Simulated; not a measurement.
Crystal: MoSe₂ (P6_3/mmc, 6 atoms a cell, 20.0 Å³ an atom, 3 GPa at this level); both levels run on this one cell.

Complex bands along the normal of (001) by the program (plane waves, PAW, no spin-orbit coupling). r2SCAN gives a gap of 0.99 eV and a slowest mid-gap decay of 0.205 1/Å.

Question: What does PBE give on the same cell, and what does that do to the current through 2 nm?

Answer: Gap 0.87 eV, κ = 0.193 1/Å. The mid-gap transmission through 2 nm changes by exp(2 × 20 × (0.205 − 0.193)) = a factor of 1.6 against r2SCAN.

The program is a first-principles code.
